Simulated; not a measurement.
Functionals compared on a constructed model of the (111) surface of silicon, c(2x8) T4 adatoms (bottom of the slab: one F an atom), in the program (plane waves, PAW). The structure was relaxed with PBE; the other rows are single points on it. Cutoff 420 eV (500 eV for r2SCAN).

Slab: 58 atoms, 10.1 Å thick at the start with caps and adatoms (thin: gaps and levels are the slab's own); k 5x3x1, smearing 0.025 eV, dipole-corrected; 16 atoms held, the rest relaxed; held to the part of the start's symmetry that mesh and held atoms allow; no spin, no spin-orbit, no U. In PBE it is, or lies within 0.01 eV a 1x1 cell of, the lowest of the 3 structures of its composition computed so far; subsurface sites and larger cells were not tried. These notes are the PBE run's.

| functional | gap of the slab on its k-mesh (eV) | highest filled level below the top vacuum level (eV) | rough cost of the single point |
|---|---|---|---|
| PBE | 0.45 | 4.77 | – |
| r2SCAN | ___ | ___ | roughly 22 core-minutes |

**Question.** Some entries are withheld; supply them.

**Answer.** 
- r2SCAN, gap of the slab on its k-mesh (eV): 0.57
- r2SCAN, highest filled level below the top vacuum level (eV): 4.95

The program is an electronic-structure code.
